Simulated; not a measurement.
Starting structure for the (010) surface of monoclinic HfO2 in its 1x1 cell (cut with top plane Hf, bottom plane Hf), outermost plane spacing 0.67 Å in the ideal cut.

```yaml
crystal:
  lattice:
    - [5.16152, 0.00000, 0.00000]
    - [0.89830, 5.27654, 0.00000]
    - [0.00000, 0.00000, 29.00000]
  atoms:
    - { symbol: Hf, position: [0.27574, 0.79162, 0.28305] }
    - { symbol: O, position: [0.06710, 0.15149, 0.30616] }
    - { symbol: O, position: [0.55080, 0.47666, 0.31898] }
    - { symbol: O, position: [0.55080, 0.97666, 0.32157] }
    - { symbol: O, position: [0.06710, 0.65149, 0.33440] }
    - { symbol: Hf, position: [0.27574, 0.29162, 0.35750] }
    - { symbol: Hf, position: [0.72426, 0.70838, 0.37291] }
    - { symbol: O, position: [0.93290, 0.34851, 0.39602] }
    - { symbol: O, position: [0.44920, 0.02334, 0.40884] }
    - { symbol: O, position: [0.44920, 0.52334, 0.41143] }
    - { symbol: O, position: [0.93290, 0.84851, 0.42426] }
    - { symbol: Hf, position: [0.72426, 0.20838, 0.44736] }
    - { symbol: Hf, position: [0.27574, 0.79162, 0.46277] }
    - { symbol: O, position: [0.06710, 0.15149, 0.48588] }
    - { symbol: O, position: [0.55080, 0.47666, 0.49871] }
    - { symbol: O, position: [0.55080, 0.97666, 0.50129] }
    - { symbol: O, position: [0.06710, 0.65149, 0.51412] }
    - { symbol: Hf, position: [0.27574, 0.29162, 0.53723] }
    - { symbol: Hf, position: [0.72426, 0.70838, 0.55264] }
    - { symbol: O, position: [0.93290, 0.34851, 0.57574] }
    - { symbol: O, position: [0.44920, 0.02334, 0.58857] }
    - { symbol: O, position: [0.44920, 0.52334, 0.59116] }
    - { symbol: O, position: [0.93290, 0.84851, 0.60398] }
    - { symbol: Hf, position: [0.72426, 0.20838, 0.62709] }
    - { symbol: Hf, position: [0.27574, 0.79162, 0.64250] }
    - { symbol: O, position: [0.06710, 0.15149, 0.66560] }
    - { symbol: O, position: [0.55080, 0.47666, 0.67843] }
    - { symbol: O, position: [0.55080, 0.97666, 0.68102] }
    - { symbol: O, position: [0.06710, 0.65149, 0.69384] }
    - { symbol: Hf, position: [0.27574, 0.29162, 0.71695] }
```

Calculation: PBE (plane waves to 420 eV, PAW).

Slab: 30 atoms, Hf10O20, 12.6 Å thick at the start; k 5x5x1, smearing 0.025 eV, dipole-corrected; all atoms relaxed; held to the start's symmetry, so lower structures may exist; no spin, no spin-orbit, no U.

Q: Which atoms move most when this structure relaxes, how far, and what energy is gained?

A: the energy falls by 4.15 eV. Moves over a fifth of the largest (Å, atoms counted from 1):

```csv
atom,Δx,Δy,Δz
O2,0.22,0.04,-0.31
O29,0.22,0.04,0.31
Hf1,0.06,0.08,0.29
Hf30,0.06,0.08,-0.29
O4,-0.04,-0.05,0.14
O27,-0.04,-0.05,-0.14
O3,-0.08,0.11,0.00
O5,-0.08,0.09,-0.04
O26,-0.08,0.09,0.04
O28,-0.08,0.11,0.00
O8,-0.02,-0.07,-0.10
O23,-0.02,-0.07,0.10
Hf6,0.03,0.00,-0.11
Hf25,0.03,0.00,0.11
Hf7,-0.06,-0.05,0.06
Hf24,-0.06,-0.05,-0.06
```

Path of the relaxation:

| step | E − E_final (eV) | largest force component (eV/Å) |
|---|---|---|
| 1 | 4.149 | 8.185 |
| 2 | 0.821 | 2.768 |
| 3 | 0.190 | 0.515 |
| 4 | 0.038 | 0.312 |
| 5 | 0.022 | 0.486 |
| 6 | 0.005 | 0.150 |
| 7 | 0.000 | 0.046 |
| 8 | 0.000 | 0.012 |
